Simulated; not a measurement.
# Response to strain in Cu3SbS4

Start from Cu₃SbS₄ (space group I-42m, No. 121).

```yaml
crystal:
  lattice:
    - [-2.66991, 2.66991, 5.31753]
    - [2.66991, -2.66991, 5.31753]
    - [2.66991, 2.66991, -5.31753]
  atoms:
    - { symbol: S, position: [0.59913, 0.59913, 0.46589] }
    - { symbol: S, position: [0.40087, 0.86676, 0.00000] }
    - { symbol: S, position: [0.13324, 0.13324, 0.53411] }
    - { symbol: S, position: [0.86676, 0.40087, 0.00000] }
    - { symbol: Sb, position: [0.00000, 0.00000, 0.00000] }
    - { symbol: Cu, position: [0.25000, 0.75000, 0.50000] }
    - { symbol: Cu, position: [0.75000, 0.25000, 0.50000] }
    - { symbol: Cu, position: [0.50000, 0.50000, 0.00000] }
```

Strains are applied to the cell and any free atomic positions relax.

Calculations: PBEsol (PAW, no SOC).

Notes on the quantities. pressure: mean of the normal stresses, compression positive.

```json
[
 {"isotropic strain (%)": "0", "pressure (GPa)": "0.0"},
 {"isotropic strain (%)": "0.75", "pressure (GPa)": "-1.7"},
 {"isotropic strain (%)": "1.5", "pressure (GPa)": "-3.3"},
 {"isotropic strain (%)": "2.25", "pressure (GPa)": "?"},
 {"isotropic strain (%)": "3", "pressure (GPa)": "-5.9"}
]
```

Question: Fit P = P₀ − Bδ + Cδ² with δ = (1 + ε)³ − 1 to the rows shown and predict the withheld row.

Answer: Least squares on the printed values gives P₀ = 0.0 GPa, B = 80.2 GPa (at held cell shape), C = 178 GPa (largest residual 0.0 GPa); this predicts -4.7 GPa, and the run gives -4.6 GPa, in agreement.

Whether these cells are dynamically stable was not tested. All final runs are without spin polarisation.
